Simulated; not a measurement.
Structure of amorphous Al₂₈O₄₄Hf (periodic cell): The frame is taken from the quench, at a set temperature of 300 K (mean kinetic temperature of the stretch 340 K), run with the CHGNet potential and a short-range wall. O atoms were pushed apart under 1.9 Å during the dynamics, to hinder bonds among them. The volume is set by the preparation, not predicted. It is a model cell: composition and starting density were chosen by hand, and all elements were melted together. The stretch lasted under a few ps.

```yaml
crystal:
  lattice:
    - [9.29303, 0.00000, 0.00000]
    - [0.00000, 9.29303, 0.00000]
    - [0.00000, 0.00000, 9.29303]
  atoms:
    - { symbol: Al, position: [0.09841, 0.17275, 0.66638] }
    - { symbol: Al, position: [0.20704, 0.61742, 0.38970] }
    - { symbol: Al, position: [0.67882, 0.32831, 0.96341] }
    - { symbol: Al, position: [0.46424, 0.49756, 0.19487] }
    - { symbol: Al, position: [0.57287, 0.15897, 0.75886] }
    - { symbol: Al, position: [0.12843, 0.91031, 0.22632] }
    - { symbol: Al, position: [0.37650, 0.93070, 0.73325] }
    - { symbol: Al, position: [0.84672, 0.08558, 0.42420] }
    - { symbol: Al, position: [0.76745, 0.90944, 0.82670] }
    - { symbol: Al, position: [0.17516, 0.33716, 0.21624] }
    - { symbol: Al, position: [0.85580, 0.73368, 0.30203] }
    - { symbol: Al, position: [0.74991, 0.03053, 0.14546] }
    - { symbol: Al, position: [0.98361, 0.45748, 0.78506] }
    - { symbol: Al, position: [0.82041, 0.69144, 0.65590] }
    - { symbol: Al, position: [0.48662, 0.80367, 0.20817] }
    - { symbol: Al, position: [0.63934, 0.59550, 0.41864] }
    - { symbol: Al, position: [0.83257, 0.39145, 0.22488] }
    - { symbol: Al, position: [0.04632, 0.87433, 0.56915] }
    - { symbol: Al, position: [0.60417, 0.86919, 0.51710] }
    - { symbol: Al, position: [0.58296, 0.23593, 0.42517] }
    - { symbol: Al, position: [0.69376, 0.61350, 0.00701] }
    - { symbol: Al, position: [0.51356, 0.59983, 0.75250] }
    - { symbol: Al, position: [0.03644, 0.64347, 0.06484] }
    - { symbol: Al, position: [0.31294, 0.34316, 0.56476] }
    - { symbol: Al, position: [0.22112, 0.62443, 0.73505] }
    - { symbol: Al, position: [0.89535, 0.18363, 0.92737] }
    - { symbol: Al, position: [0.32169, 0.03584, 0.41604] }
    - { symbol: Al, position: [0.13872, 0.95796, 0.90434] }
    - { symbol: O, position: [0.38176, 0.73633, 0.78624] }
    - { symbol: O, position: [0.51107, 0.24204, 0.60557] }
    - { symbol: O, position: [0.66489, 0.45157, 0.13097] }
    - { symbol: O, position: [0.74916, 0.18191, 0.80704] }
    - { symbol: O, position: [0.18146, 0.94397, 0.70124] }
    - { symbol: O, position: [0.09052, 0.59456, 0.87246] }
    - { symbol: O, position: [0.33120, 0.99806, 0.91655] }
    - { symbol: O, position: [0.88300, 0.77861, 0.48574] }
    - { symbol: O, position: [0.53046, 0.19848, 0.96068] }
    - { symbol: O, position: [0.78407, 0.25709, 0.36959] }
    - { symbol: O, position: [0.64565, 0.77475, 0.34156] }
    - { symbol: O, position: [0.85984, 0.51675, 0.65730] }
    - { symbol: O, position: [0.06700, 0.14055, 0.87085] }
    - { symbol: O, position: [0.33412, 0.37129, 0.12024] }
    - { symbol: O, position: [0.84869, 0.67909, 0.09734] }
    - { symbol: O, position: [0.15603, 0.68725, 0.56617] }
    - { symbol: O, position: [0.88548, 0.96362, 0.26022] }
    - { symbol: O, position: [0.33336, 0.91896, 0.23432] }
    - { symbol: O, position: [0.41698, 0.90824, 0.53157] }
    - { symbol: O, position: [0.70556, 0.72519, 0.84145] }
    - { symbol: O, position: [0.36757, 0.48997, 0.66914] }
    - { symbol: O, position: [0.84391, 0.99216, 0.97702] }
    - { symbol: O, position: [0.87789, 0.38560, 0.92058] }
    - { symbol: O, position: [0.14398, 0.93800, 0.40975] }
    - { symbol: O, position: [0.58415, 0.96839, 0.73180] }
    - { symbol: O, position: [0.21701, 0.41284, 0.39584] }
    - { symbol: O, position: [0.91692, 0.84240, 0.73025] }
    - { symbol: O, position: [0.57504, 0.96154, 0.13749] }
    - { symbol: O, position: [0.50609, 0.66505, 0.07519] }
    - { symbol: O, position: [0.53920, 0.43449, 0.39499] }
    - { symbol: O, position: [0.06867, 0.70646, 0.26384] }
    - { symbol: O, position: [0.12734, 0.35954, 0.69751] }
    - { symbol: O, position: [0.79224, 0.21650, 0.09889] }
    - { symbol: O, position: [0.45186, 0.15336, 0.32313] }
    - { symbol: O, position: [0.80405, 0.54222, 0.34883] }
    - { symbol: O, position: [0.10145, 0.84366, 0.04158] }
    - { symbol: O, position: [0.67520, 0.04084, 0.47272] }
    - { symbol: O, position: [0.62697, 0.68731, 0.59129] }
    - { symbol: O, position: [0.37848, 0.65296, 0.31555] }
    - { symbol: O, position: [0.25837, 0.16565, 0.55661] }
    - { symbol: O, position: [0.17795, 0.14191, 0.19024] }
    - { symbol: O, position: [0.01526, 0.44066, 0.16328] }
    - { symbol: O, position: [0.96047, 0.07284, 0.57774] }
    - { symbol: O, position: [0.60460, 0.47637, 0.86827] }
    - { symbol: Hf, position: [0.38482, 0.11506, 0.10230] }
```

Calculation: PBE, scalar-relativistic without spin-orbit coupling (plane waves to 420 eV, PAW). Sampling: the zone centre alone; Fermi-Dirac width 0.02 eV; no spin polarisation.

Question: What static pressure (without the ions' kinetic part) does the frame have on this sampling and cutoff?

Answer: -0.91 GPa

Question: Which atoms bear the largest forces, and how large is the r.m.s. force component?

Answer: Al28 (3.11 eV/Å along [0.04, 0.54, -0.84]), Al25 (2.59 eV/Å along [0.89, 0.01, -0.45]), Al7 (2.57 eV/Å along [0.16, -0.96, -0.23]), Al20 (2.47 eV/Å along [0.85, 0.24, 0.46]), Al21 (2.33 eV/Å along [-0.84, 0.10, -0.53]), Al19 (2.18 eV/Å along [-0.34, 0.94, 0.00]), Al16 (2.15 eV/Å along [-0.20, -0.95, 0.24]), Al12 (2.12 eV/Å along [0.25, -0.08, -0.96]). The r.m.s. component is 0.76 eV/Å.
